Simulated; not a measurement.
Take MgSe in the rock salt structure (space group Fm-3m, No. 225) as the base.

```
CELL_PARAMETERS angstrom
      0.00000     2.73608     2.73608
      2.73608     0.00000     2.73608
      2.73608     2.73608     0.00000
ATOMIC_POSITIONS crystal
  Se 0.00000 0.00000 0.00000
  Mg 0.50000 0.50000 0.50000
```

Cartesian axes are those of the cell as printed.

Calculations: unnamed code, r2SCAN, PAW, cutoff 500 eV, without spin-orbit coupling.

Strains are applied to the cell and any free atomic positions relax.

One change was made to it. Results:

The smallest direct gap decreases by 0.46 eV, from 3.44 eV to 2.98 eV; the pressure (mean of the normal stresses, compression positive) goes from zero to 0.11 GPa.

Task: What was done to the base?
A) uniaxial strain ε_zz = +0.85 %
B) uniaxial strain ε_yy = +3.05 %
C) tensor shear ε_yz = −3.66 %
D) isotropic strain −1.32 %

Result: C, tensor shear ε_yz = −3.66 %. For comparison, the smallest direct gap in the other runs: uniaxial strain ε_zz = +0.85 % gives 3.35 eV; isotropic strain −1.32 % gives 3.73 eV; uniaxial strain ε_yy = +3.05 % gives 3.14 eV.

Whether these cells are dynamically stable was not tested.
